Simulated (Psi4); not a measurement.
Psi4 1.11, PBE/def2-svpd: W(O)(Cl)4 ([O]=[W]([Cl])([Cl])([Cl])[Cl]), 6 atoms. The geometry is a generated start, not checked to be a minimum at this level.

| Property | Result |
|---|---|
| task | gradient |
| method | pbe |
| basis | def2-svpd |
| memory | 7 GB |
| scf_type | df (default) |
| guess | auto, which took SAD (default) |
| diis_max_vecs | 10 (default) |
| scf_initial_accelerator | adiis (default) |
| e_convergence | 1e-08 (default) |
| d_convergence | 1e-08 (default) |
| effective core potentials | those of the basis set, past Kr |
| basis functions (reference run) | 166 |
| grid points (reference run) | 1098680 |

```xyz
6

W      0.1164    -0.0385    -0.0637
O      1.5302    -0.4845    -0.8341
Cl     0.4122    -0.5310     2.1293
Cl    -1.2290     0.7886    -1.6878
Cl    -1.2372    -1.8554    -0.1058
Cl     0.4074     2.1207     0.5622
```
Charge 0, spin multiplicity 1.

Yardstick: the run with dft_radial_points = 200, dft_spherical_points = 974, dft_pruning_scheme = none (default), which is not proven converged either. Each setting ran once; only counts and results are compared.

Settings tried, all else as in the reference:
- dft_radial_points = 25, dft_spherical_points = 50
- dft_radial_points = 50, dft_spherical_points = 194
- dft_radial_points = 75 (default), dft_spherical_points = 434
- dft_radial_points = 99, dft_spherical_points = 590
- dft_radial_points = 75 (default), dft_spherical_points = 302 (default), dft_pruning_scheme = treutler
- dft_radial_points = 35, dft_spherical_points = 110
- dft_radial_points = 150, dft_spherical_points = 770
- dft_radial_points = 75 (default), dft_spherical_points = 302 (default)
- dft_radial_points = 99, dft_spherical_points = 590, dft_pruning_scheme = treutler
- dft_radial_points = 75 (default), dft_spherical_points = 302 (default), dft_pruning_scheme = robust

Question: Which of these stay within 10 meV/atom in energy, 100 meV/Å in forces (largest component) of the reference run?

Answer: Within it: dft_radial_points = 150, dft_spherical_points = 770; dft_radial_points = 99, dft_spherical_points = 590; dft_radial_points = 99, dft_spherical_points = 590, dft_pruning_scheme = treutler; dft_radial_points = 75 (default), dft_spherical_points = 434; dft_radial_points = 75 (default), dft_spherical_points = 302 (default), dft_pruning_scheme = robust; dft_radial_points = 75 (default), dft_spherical_points = 302 (default); dft_radial_points = 75 (default), dft_spherical_points = 302 (default), dft_pruning_scheme = treutler; dft_radial_points = 50, dft_spherical_points = 194. At the edge (between 0.75 and 1.33 times the tolerance): dft_radial_points = 35, dft_spherical_points = 110. Outside: dft_radial_points = 25, dft_spherical_points = 50.

```csv
setting,grid points,energy against the reference,difference in forces (largest component)
the reference,1098680,—,—
"dft_radial_points = 150, dft_spherical_points = 770",653311,under 0.001 meV/atom,0.31 meV/Å
"dft_radial_points = 99, dft_spherical_points = 590",332990,+0.010 meV/atom,0.31 meV/Å
"dft_radial_points = 99, dft_spherical_points = 590, dft_pruning_scheme = treutler",199556,+0.026 meV/atom,0.66 meV/Å
"dft_radial_points = 75 (default), dft_spherical_points = 434",185232,−0.035 meV/atom,1.1 meV/Å
"dft_radial_points = 75 (default), dft_spherical_points = 302 (default), dft_pruning_scheme = robust",95439,−0.067 meV/atom,10 meV/Å
"dft_radial_points = 75 (default), dft_spherical_points = 302 (default)",129029,−0.067 meV/atom,10 meV/Å
"dft_radial_points = 75 (default), dft_spherical_points = 302 (default), dft_pruning_scheme = treutler",80919,−0.053 meV/atom,10 meV/Å
"dft_radial_points = 50, dft_spherical_points = 194",56175,+0.58 meV/atom,41 meV/Å
"dft_radial_points = 35, dft_spherical_points = 110",22551,−12 meV/atom,110 meV/Å
"dft_radial_points = 25, dft_spherical_points = 50",7258,+1000 meV/atom,350 meV/Å
```

Total energies are compared; such shifts often cancel in part in energy differences. The gradients leave out the derivatives of the grid weights. No test of the SCF solution's stability was run. Also tried and not ranked: dft_radial_points = 99, dft_spherical_points = 590, dft_pruning_scheme = robust (same energy as a listed run). The tolerance is a choice made for this comparison.
